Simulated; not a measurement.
Take TiAs (space group P6_3/mmc, No. 194) as the base.

```
CELL_PARAMETERS angstrom
      3.59877     0.00000     0.00000
     -1.79938     3.11662     0.00000
      0.00000     0.00000    11.96063
ATOMIC_POSITIONS crystal
  Ti 0.33333 0.66667 0.11710
  Ti 0.66667 0.33333 0.88290
  Ti 0.66667 0.33333 0.61710
  Ti 0.33333 0.66667 0.38290
  As 0.00000 0.00000 0.00000
  As 0.00000 0.00000 0.50000
  As 0.33333 0.66667 0.75000
  As 0.66667 0.33333 0.25000
```

Level of theory: PBEsol/PAW, no SOC.

Base values:

- Lattice parameter a = 6.801 bohr

Modification: full substitution Ti → Mg; the structure is relaxed again.

What does the calculation give for the lattice parameter a after the change?

The lattice parameter a drops by 0.136 bohr to 6.665 bohr.

Whether these cells are dynamically stable was not tested. As relaxed here, MgAs is a hypothetical phase, not in the database extracts checked. The final runs are not spin-polarised. MgAs changed shape or symmetry markedly on relaxing and may have left the parent's structure type.
